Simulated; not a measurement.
## How far PBE and r2SCAN part for CsBr, 3 layers

Base system: CsBr in the CsCl type structure (space group Pm-3m, No. 221; a = 4.389 Å). Axes: x, y, z lie along the cube axes.

(Cell as relaxed with PBE.)

Levels (PAW): PBE (420 eV, scalar-relativistic without spin-orbit coupling); r2SCAN (500 eV, no spin-orbit coupling).

Each level relaxes its own structure.

```json
[
 {"base": "volume per atom", "PBE": "42.27 Å³", "r2SCAN": "40.41 Å³"},
 {"base": "lattice parameter a", "PBE": "4.389 Å", "r2SCAN": "4.323 Å"},
 {"base": "band gap", "PBE": "4.26 eV", "r2SCAN": "5.19 eV"}
]
```

Modification: a free-standing slab of 3 layers (6 atoms, 2 a layer) is cut normal to [110], with 15 Å of vacuum and the in-plane cell held at bulk.

| quantity | PBE | r2SCAN |
|---|---|---|
| shift of the gap caused by the change | -0.53 eV | [?] |
| band gap | 3.73 eV | [?] |
| excess energy per area of both faces (slab less bulk energy over the cell's area: twice a surface energy) | 0.25 J/m² | [?] |
| valence-band top at Γ (three highest levels, from the VBM) | 0.00, -0.05, -0.33 eV | [?] |
| gap character | direct at Γ | [?] |

Task: What does r2SCAN give?

Result: 
- shift of the gap caused by the change, r2SCAN: -0.62 eV
- band gap, r2SCAN: 4.57 eV
- excess energy per area of both faces (slab less bulk energy over the cell's area: twice a surface energy), r2SCAN: 0.34 J/m²
- valence-band top at Γ (three highest levels, from the VBM), r2SCAN: 0.00, -0.05, -0.34 eV
- gap character, r2SCAN: direct at Γ

PBE's shift of the gap caused by the change lies 0.09 eV above r2SCAN's; PBE's band gap lies 0.847 eV below r2SCAN's; PBE's excess energy per area of both faces lies 0.084 J/m² below r2SCAN's; the two agree on the gap character. Neither level is exact; r2SCAN is the comparison here, not a measurement.

The excess energy carries the mismatch between the slab's and the bulk's meshes. Stability against distortions was not tested. k-point labels follow each cell's own Brillouin zone.
